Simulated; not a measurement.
Consider the formation energy of MgAl3N3O (Pm) from the elements. Reaction: Mg (hcp) + 3 Al (fcc) + 1/2 O2 (gas) + 3/2 N2 (gas) → MgAl3N3O (Pm). The sign is products less reactants. The value is per atom of the solid.

MgAl3N3O (Pm), 8 atoms in the cell; this is a structure built by hand that this text hasn't matched to a measured one, k-point mesh 10×8×6 on the run's own vectors.
```
CELL_PARAMETERS angstrom
      0.00000    -3.17247     0.00000
     -5.08600     0.00000     0.00455
      0.00491     0.00000    -5.53134
ATOMIC_POSITIONS crystal
  Mg 0.00000 0.51085 0.66603
  Al 0.50000 0.98404 0.84639
  O  0.00000 0.09471 0.66585
  N  0.50000 0.62967 0.84929
  Al 0.50000 0.51346 0.16408
  Al 0.00000 0.99196 0.32140
  N  0.50000 0.12786 0.16883
  N  0.00000 0.62744 0.31814
```

Mg (hcp, P6₃/mmc), 2 atoms in the cell, k-point mesh 24×24×12 on the run's own vectors. Conventional cell: a = 3.1952 Å, b = 3.1952 Å, c = 5.1966 Å, α = 90.00°, β = 90.00°, γ = 120.00°.

Al (fcc, Fm-3m), 1 atom in the cell, k-point mesh 26×26×26 on the run's own vectors. Conventional cell: a = b = c = 4.042 Å, α = β = γ = 90.00°.

An isolated O2 molecule (triplet) in a box of 11 × 11 × 13 Å.

An isolated N2 molecule (singlet) in a box of 11 × 11 × 13 Å.

All numbers come from an electronic-structure code, plane waves with PAW, the program's default PAW set, cutoff 420 eV. The structures are at rest with PBE; other levels are single points on them. HSE06 runs on coarser k-point meshes, mended by the PBE difference between the two meshes. Some cells are metallic or hold partly filled levels, where a hybrid on a coarse mesh is less sure. Neutral cells; Fermi-Dirac smearing of at most 0.10 eV in the solids, energies taken to zero width. The lattices are those relaxed with PBE, so at other levels the solids can be strained, which adds to the spread. A dispersion term (D3(BJ), or D4 for r2SCAN) was computed beside these levels and is taken off wherever the name lacks it. Static lattices, no vibrational contributions. No structure search was made; lower ones may exist.

**Question.** Give the value at the level PBE.

**Answer.** -1.51 eV/atom, for Mg (hcp) + 3 Al (fcc) + 1/2 O2 (gas) + 3/2 N2 (gas) → MgAl3N3O (Pm).

**Question.** How does the value move with the functional?

**Answer.** 
```csv
Method,value (eV/atom),less PBE
HSE06,-1.63,-0.12
```

The levels span 0.12 eV/atom, from HSE06 (-1.63) to PBE (-1.51).
